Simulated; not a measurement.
Surface energy of the (111) surface of monoclinic HfO2 in its 1x1 cell (cut so that the two outermost atoms of each face are O, 0.23 Å apart in height in the ideal cut), worked from total energies, which count from the potentials' own zero.

Computed with PBE (plane waves to 420 eV, PAW).

Slab: 60 atoms, Hf20O40, 13.7 Å thick at the start; k 4x4x1, smearing 0.025 eV, dipole-corrected; all atoms relaxed; held to the start's symmetry, so lower structures may exist; no spin, no spin-orbit, no U.

```tsv
quantity	value
slab, Hf20O40	-337226.1737 eV
bulk cell, Hf4O8, on the slab's in-plane mesh	-67446.7201 eV
area of one face	49.956 Å²
```

Q: What surface energy follows, as the mean over the slab's two faces?

A: the slab holds N = 5 bulk cells, so E(slab) − N·E(bulk) = 7.427 eV. Divided by 2A = 99.91 Å² this is 74.3 meV/Å², and with 1 eV/Å² = 16.02 J/m², γ = 1.19 J/m².
